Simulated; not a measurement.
The reference is Li2Se in the anti-fluorite structure (space group Fm-3m, No. 225; a = 6.0063 Å). Axes: x, y, z lie along the cube axes.

Level of theory: plane-wave PAW DFT at the PBE level (unnamed code 420 eV), spin-orbit coupling left out.

Before the change:

The valley order is X along ⟨100⟩ 2.98 eV; Γ 3.38 eV and the pressure is 0.00 GPa. The valence-band top at Γ is 0.00, 0.00, 0.00 eV. The smallest direct gap is 3.38 eV.

Now apply this change: uniaxial strain ε_zz = +3.00 %, all other strain components held at zero; the atoms relax in the strained cell.

How does this affect the valley order, pressure, valence-band top at Γ and smallest direct gap?

The valley order (the lowest conduction-band minima on the path, energy above the VBM, named in the base's zone) changes from X along ⟨100⟩ 2.98 eV; Γ 3.38 eV to X along [100] 2.93 eV; X along [001] 3.04 eV; Γ 3.22 eV; the pressure (mean of the normal stresses, compression positive) goes from zero to -0.94 GPa; the valence-band top at Γ (three highest levels, from the VBM) changes from 0.00, 0.00, 0.00 eV to 0.00, 0.00, -0.10 eV; the smallest direct gap decreases by 0.16 eV (3.38 eV → 3.22 eV).

No phonon test of stability was made.
